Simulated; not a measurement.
**Ga(As,Sb): Ga8As5Sb3**

A 32-atom cell of Ga(As,Sb) started in the zinc blende structure, site fractions As 0.625, Sb 0.375, short-range order -0.24 among the nearest mixed sites (0 is random, a negative value favours unlike neighbours), space group C222 at the end, an ordered arrangement that its symmetry holds.

The mixing enthalpy is taken against the end members in the zinc blende type, relaxed in the same cell and mesh.

All values below come from PBE (plane waves to 420 eV, PAW). Spin–orbit coupling is left out; with elements this heavy it can move edges by tenths of an eV. Its k-point mesh 3×3×3, Fermi–Dirac width 0.01 eV.

- volume per atom: 26.02 Å³
- As–Ga bonds: 2.522 Å on average, from 2.506 to 2.545 (40)
- Ga–Sb bonds: 2.645 Å on average, from 2.638 to 2.656 (24)
- mixing enthalpy per site of the mixed sublattice: 54 meV
- departure of the mean lattice parameter from Vegard's line: under 0.15 %, inside the noise of the relaxations
- PBE gap over the mesh and listed points off it: closed or nearly so

```xyz
32
Lattice="-5.9329 5.9221 5.9243 5.9329 -5.9221 5.9243 5.9329 5.9221 -5.9243" Properties=species:S:1:pos:R:3 pbc="T T T"
Ga     5.9608     2.9059    -2.8887
Ga     5.9608     0.0552    -0.0735
Ga     6.0549    -2.9560     2.9364
Ga     2.8445     5.9171    -2.9879
Ga     0.1220    -0.0051     0.0257
Ga     2.9386     2.9059    -0.0735
Ga     2.9386     0.0552     3.0356
Ga     5.9608     2.9059     3.0356
Ga     2.8445    -2.9560     5.9500
Ga     0.0279     5.9773    -0.0735
Ga     0.1220     2.9661     2.9364
Ga     2.8445     5.9171     2.9364
Ga     0.1220    -0.0051     5.9500
Ga     2.9386     2.9059     5.8508
Ga    -2.9944     5.9773     3.0356
Ga    -3.0884     2.9661     5.9500
As     1.4832    -1.4805     4.4498
As     7.3576     1.4805     1.4811
As     1.4832     4.4416    -1.4877
Sb    -1.4832     1.4805     4.4432
As     1.5418     1.4805     1.4811
Sb     4.4497     4.4129     1.4811
As     4.4497     1.4805     4.4432
As    -4.4497     4.4416     4.4498
Sb    -1.4832     4.4703     1.4811
As     1.4247     7.4026     1.4811
As     1.4832     4.4416     4.4366
Sb     4.4497    -4.4416     4.4432
As     1.5418     1.4805     7.4054
Sb     4.4497     4.4129    -4.4432
As     4.4497     1.4805    -1.4811
Sb     4.4497    -1.4518     1.4811
```
